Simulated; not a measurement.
## Effect of uniaxial strain ε_xx = −5.35 % on CoSi

Base system: CoSi (space group P2_13, No. 198; a = 4.431 Å; non-magnetic). Axes: x, y, z lie along the cube axes.

Perturbation: uniaxial strain ε_xx = −5.35 %, all other strain components held at zero; the atoms relax in the strained cell.

The values are results of PBE, no SOC, earlier PAW set, not measurements. k-mesh 11×11×11 (Γ-centred); smearing 0.05 eV (Fermi–Dirac).

- Volume per atom = 10.29 Å³ (base 10.88 Å³)
- Space group = P2_12_12_1 (No. 19) (base P2_13 (No. 198))
- Shortest interatomic distance = 224.4 pm (base 231.7 pm)
- Energy relative to the base (free energy F) = +43 meV/atom
- Pressure (mean of the normal stresses, compression positive) = 14.6 GPa (base 0.0 GPa)
- Band gap = zero (base zero)
- Largest internal atomic displacement = 0.011 Å
- Stress (xx, yy, zz, yz, xz, xy; compression positive) = (25.5, 9.0, 9.3, 0.0, 0.0, 0.0) GPa (rough)

Final structure:

```yaml
crystal:
  lattice:
    - [4.19405, 0.00000, 0.00000]
    - [0.00000, 4.43111, 0.00000]
    - [0.00000, 0.00000, 4.43111]
  atoms:
    - { symbol: Co, position: [0.14733, 0.14587, 0.14570] }
    - { symbol: Co, position: [0.64733, 0.35413, 0.85430] }
    - { symbol: Co, position: [0.85267, 0.64587, 0.35430] }
    - { symbol: Co, position: [0.35267, 0.85413, 0.64570] }
    - { symbol: Si, position: [0.84440, 0.84262, 0.84517] }
    - { symbol: Si, position: [0.34440, 0.65738, 0.15483] }
    - { symbol: Si, position: [0.15560, 0.34262, 0.65483] }
    - { symbol: Si, position: [0.65560, 0.15738, 0.34517] }
```

Cost of the whole job for the changed cell (relaxation, final SCF and bands): very roughly 5 core-minutes.

Without a gap, meshes like the base's 11×11×11 leave anisotropic stresses uncertain by several tenths of a GPa, and small strain energies with them. No phonon test of stability was made. Seeded moments were not kept for the base. All final runs are without spin polarisation. A zero or small gap of CoSi can be the functional's error rather than a property of the material.
